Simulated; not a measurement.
bcc Mo (1 1 0) on monoclinic HfO2 (0 1 0), one O vacancy in the substrate at each interface (film strained to the substrate, started from cuts of the bulks and a machine-learned relaxation; slabs Hf10O20 and Mo20, which can lie off the formulas)

A periodic stack without vacuum, bcc Mo (1 1 0) on monoclinic HfO2 (0 1 0), one O vacancy in the substrate at each interface (film strained to the substrate, started from cuts of the bulks and a machine-learned relaxation; slabs Hf10O20 and Mo20, which can lie off the formulas): substrate slab Hf10O20, film Mo20, surface cells [[0, 1], [-1, 0]] and [[-2, 0], [-3, -2]], film strained by -2.3 and -1.3 %, outermost planes O/O and Mo/Mo as cut, which need not be the usual terminations and can put a slab off its formula.

The start was prepared with a machine-learned potential, and the result is one local minimum, with the in-plane cell held and forces under 0.04 eV/Å; the film can end far from its bulk form.

Values marked by level come from PBE (plane waves to 420 eV, PAW); r2SCAN (plane waves to 500 eV, PAW). Geometries and values that name no level are of the first. Scalar-relativistic, without spin–orbit coupling; the runs are not spin-polarised; PBE gaps are too small against experiment. Its k-point mesh 5×5×1, Fermi–Dirac width 0.05 eV.

- interface area = 27.3 Å²
- period = 25.19 Å
- heights between the nearest atoms of the two slabs at the two interfaces = 1.64 and 1.64 Å
- Hf–Mo contacts across the interfaces within 1.22 times the sum of covalent radii = 14, mean 3.43 Å
- Mo–O contacts across the interfaces within 1.22 times the sum of covalent radii = 6, mean 2.18 Å
- hole barrier (PBE) = 3.04 eV
- electron barrier (PBE) = 1.00 eV
- hole barrier (r2SCAN on the PBE geometry) = 3.35 eV
- electron barrier (r2SCAN on the PBE geometry) = 1.19 eV

```
CELL_PARAMETERS angstrom
      5.34471     0.00643    -0.31408
      0.86709     5.08762     0.14851
     -0.43986    -0.21948    25.27394
ATOMIC_POSITIONS crystal
  Hf 0.14592 0.39544 0.08953
  Hf 0.55787 0.84688 0.07644
  Hf 0.11480 0.82541 0.19424
  Hf 0.69618 0.38104 0.17665
  O  0.05444 0.18145 0.15257
  O  0.76236 0.02931 0.21975
  O  0.18386 0.04563 0.05259
  O  0.54553 0.19750 0.11271
  O  0.82595 0.56173 0.03801
  O  0.86291 0.66727 0.13521
  O  0.36162 0.66312 0.13273
  Hf 0.23987 0.36253 0.29796
  Hf 0.64890 0.81533 0.28021
  Hf 0.19259 0.79682 0.40152
  Hf 0.77397 0.35245 0.38392
  O  0.12641 0.14856 0.35841
  O  0.83433 0.99641 0.42560
  O  0.27469 0.02277 0.25530
  O  0.61407 0.15509 0.32287
  O  0.94730 0.54404 0.23953
  O  0.94147 0.63383 0.33864
  O  0.44375 0.63025 0.34364
  O  0.44501 0.54762 0.23453
  Hf 0.33090 0.33098 0.50173
  Hf 0.74285 0.78243 0.48864
  O  0.34324 0.98037 0.46546
  O  0.70491 0.13225 0.52557
  O  0.02586 0.51059 0.44295
  O  0.06284 0.61615 0.54015
  O  0.52715 0.51475 0.44543
  Mo 0.13895 0.11230 0.61480
  Mo 0.61937 0.12413 0.60538
  Mo 0.86899 0.61939 0.61195
  Mo 0.38042 0.61329 0.60637
  Mo 0.77946 0.35296 0.69872
  Mo 0.28453 0.35335 0.69830
  Mo 0.53426 0.85211 0.69948
  Mo 0.03230 0.85149 0.69864
  Mo 0.44441 0.58895 0.78908
  Mo 0.94441 0.58894 0.78908
  Mo 0.19402 0.08839 0.78935
  Mo 0.69480 0.08950 0.78881
  Mo 0.10937 0.82494 0.87944
  Mo 0.60430 0.82453 0.87987
  Mo 0.85652 0.32641 0.87953
  Mo 0.35457 0.32577 0.87868
  Mo 0.74987 0.06558 0.96337
  Mo 0.26945 0.05375 0.97279
  Mo 0.50839 0.56460 0.97180
  Mo 0.01984 0.55848 0.96621
```
